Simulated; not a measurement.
A self-consistent single point of MnF2 (Cmm2, 6 atoms in the cell) with the unnamed code.

Computed with LDA (PW92), default PAW files made with PBE (plane waves; the unnamed code).

```
MnF2
1.0
    4.84565     0.00000     0.00000
    0.00000     4.84565     0.00000
    0.00000     0.00000     3.29345
Mn F
2 4
Cartesian
  0.00000   0.00000   0.05000
  2.42283   2.42283   1.64672
  1.47792   1.47792   0.00000
  3.90075   0.94490   1.64672
  0.94490   3.90075   1.64672
  3.36773   3.36773   0.00000
```
Moments meant for the start (each program seeds them in its own way; μB, in the order of the atoms Mn Mn F F F F): 5.0 -5.0 0.0 0.0 0.0 0.0.

Reference input (self-consistent single point, DFT, LDA (PW92), plane waves, default PAW files made with PBE): basis.ecutwfc = 30.9 Ry; kpoints.mp_grid.grid = 4 4 7; hamiltonian.xc = lda; hamiltonian.pseudopotentials = {kind: paw} (the program's default PAW files); magnetization.spin_polarized = true; scf.occupations.method = fermi_dirac; scf.occupations.width = 0.0015 Ry. This run's input differs from it in these lines:

Unnamed-code input:
```diff
@@ -17,3 +17,4 @@
   mp_grid:
-    grid: [4, 4, 7]
+    grid: [6, 6, 9]
+    shift: [0.5, 0.5, 0.5]
 hamiltonian:
```

Output, abridged:

```
SCF iter   1: F=—  HF=-10870.711455 eV  |F-HF|=—  |Δ(HF+E_count)|=         —  Δρ=1.89e-1 (↑1.89e-1 ↓1.89e-1)  dr2=9.55e1  dr2_m=1.37e0  M=0.011 μB ∫|m|=7.428 μB  β_m=0.30  ethr=3.10e-3  ⟨swp⟩=5.5  Hψ=18490  notcnv=0
Mixer restart at iter 1: flushing history
all-band conjugate gradients solve this SCF's bands
preconditioner: auto → Kerker (q_TF=auto, 2.601 Å⁻¹)
spin=Collinear: Kerker preconditioning applied to the charge; magnetization (m = ρ↑ − ρ↓) channel mixes plain (no charge-response kernel on spin).
   [... lines left out ...]
SCF iter  11: F=—  HF=-10858.929174 eV  |F-HF|=—  |Δ(HF+E_count)|=   4.82e-8  Δρ=1.10e-5 (↑1.01e-5 ↓1.10e-5)  dr2=1.94e-7  dr2_m=2.54e-9  M=0.000 μB ∫|m|=9.503 μB  β_m=0.85  ethr=6.42e-10  ⟨swp⟩=2.0  Hψ=7845  notcnv=0  defer=688
SCF iter  12: F=-10858.929174 eV  HF=-10858.929174 eV  |F-HF|=5.35e-8  |Δ(HF+E_count)|=   6.15e-9  Δρ=6.21e-6 (↑5.78e-6 ↓6.21e-6)  dr2=6.93e-8  dr2_m=1.72e-9  M=0.000 μB ∫|m|=9.503 μB  ethr=1.72e-10  ⟨swp⟩=8.2  Hψ=23905  notcnv=0
SCF 1 converged in 12 iterations: F = -10858.929174 eV  dr2 = 6.93e-8
Magnetization: 0.0000 μB (29.0000 up, 29.0000 down)
Absolute magnetization: 9.5046 μB (∫|ρ↑−ρ↓|, with the PAW one-centre terms)
Spin contamination: 4.8868 ħ² per cell (⟨S²⟩ above its minimum at these occupations)
Per-site moments (μB) at R_I (Å): [(4.079521735989971, 0.8588727137736798), (-4.088519072039934, 0.8621658805223156), (-0.033663469660289706, 0.8624125554886363), (0.03396250998208487, 0.8588727137736798), (0.03396250998208511, 0.8588727137736798), [...]
Free energy (F): -10858.929174 eV
Internal energy: -10858.929174 eV  (E = F + TS)
E sigma→0 (E₀):  -10858.929174 eV
Fermi energy:    7.663079 eV
--- Forces (eV/Å), atoms counted from 1 ---
  atom   1  Mn     0.00000000     0.00000000    -0.25732636
   [... lines left out ...]
  atom   6  F      0.03004848     0.03004848     0.00564242
--- Stress (GPa, compression-positive) ---
       -5.074126      -0.066902      -0.000000
       -0.066902      -5.074126      -0.000000
       -0.000000       0.000000      -6.283765
  P = ⅓ Tr σ = -5.4773 GPa (-54.773 kbar)
  The stress holds the Pulay correction. Without it, at fixed plane waves, as pw.x and ABINIT print it: P = -6.3537 GPa
```

The run converged in 12 iterations. Against the reference run the free energy is nearly the same (within 1 meV/atom), the pressure stays at -5.48 GPa, the largest force stays at 0.257 eV/Å and the gap on the mesh goes from 1.752 to 1.967 eV.

The starting cell has typed, rounded lattice constants, without a prior relaxation at this level. Its lattice was rescaled by up to half a per cent. One atom was moved a little off its site on purpose. The magnetic order is the one reached from the typed start; others were not searched systematically. The unnamed code's pressure includes its estimate of the finite-basis (Pulay) stress. Without the estimate this run gives -6.35 GPa. Another mesh or the band path of this cell gives a smaller gap, so this value is not converged in the mesh.

Cost on one core of a shared machine: roughly 50 s.
